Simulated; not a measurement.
CO on the 1x1 (111) surface of fcc Ir, one in a 1x1 cell, started at the site 'top Ir'

All values below come from PBE (plane waves to 420 eV, PAW).

Set-up: 6 atoms, 6.6 Å thick at the start under the adsorbate (thin: gaps and levels are the slab's own); mesh 12x12x1; 0.1 eV smearing; dipole correction on; 2 atoms held, the rest relaxed; held to the start's symmetry, so lower structures may exist; no spin, no spin-orbit, no U, no dispersion correction. At the end it is bonded to Ir. In PBE it is, or lies within 0.03 eV of, the lowest of the starts that converged.

```
Quantity                                                                                                                   Value
--------------------------------------------------------------------------------------  ----------------------------------------
adsorption energy against CO(g)                                                                                         -1.21 eV
work function of the top face                                                                                            6.01 eV
change of the work function                                                                                              0.52 eV
change of the step from the bottom to the top vacuum level, against the clean slab                                       0.54 eV
energy released by relaxation from the chosen start                                                                      1.63 eV
height of the binding atom over the mean of the host atoms within 0.3 Å of the top one                                   1.849 Å
nearest host atom of the binding atom                                                                               Ir at 1.85 Å
largest move of a host atom                                                                                               0.13 Å
cost                                                                                     about 2.7 core-minutes (a rough figure)
```

A negative adsorption energy means that the adsorbate is more stable on the surface than in its reference.
